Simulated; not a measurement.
Take BeSe in the zinc blende structure (space group F-43m, No. 216) as the base.

```
CELL_PARAMETERS angstrom
      0.00000     2.58878     2.58878
      2.58878     0.00000     2.58878
      2.58878     2.58878     0.00000
ATOMIC_POSITIONS crystal
  Be 0.00000 0.00000 0.00000
  Se 0.25000 0.25000 0.25000
```

Cartesian axes are those of the cell as printed.

Method: PBE, PAW, cutoff 420 eV, spin-orbit coupling left out.

Before the change:

```
Quantity                             Value
---------------------  -------------------
Valence-band top at Γ  0.00, 0.00, 0.00 eV
Band gap                           2.67 eV
```

One thing is altered: biaxial strain +1.67 %, plane normal [111], relaxed out of plane (Cartesian); in-plane vectors clamped, the third vector and the atoms free.

How does this affect the valence-band top at Γ?

The valence-band top at Γ (three highest levels, from the VBM) goes from 0.00, 0.00, 0.00 eV to 0.00, -0.15, -0.15 eV.

What does the calculation give for the band gap after the change?

The band gap shrinks by 0.05 eV, from 2.67 eV to 2.62 eV.

Estimate the effect on the energy relative to the base.

The energy increases by 5.3 meV/atom.

Estimate the effect on the out-of-plane strain.

The out-of-plane strain amounts to -0.63 %.

Whether these cells are dynamically stable was not tested.
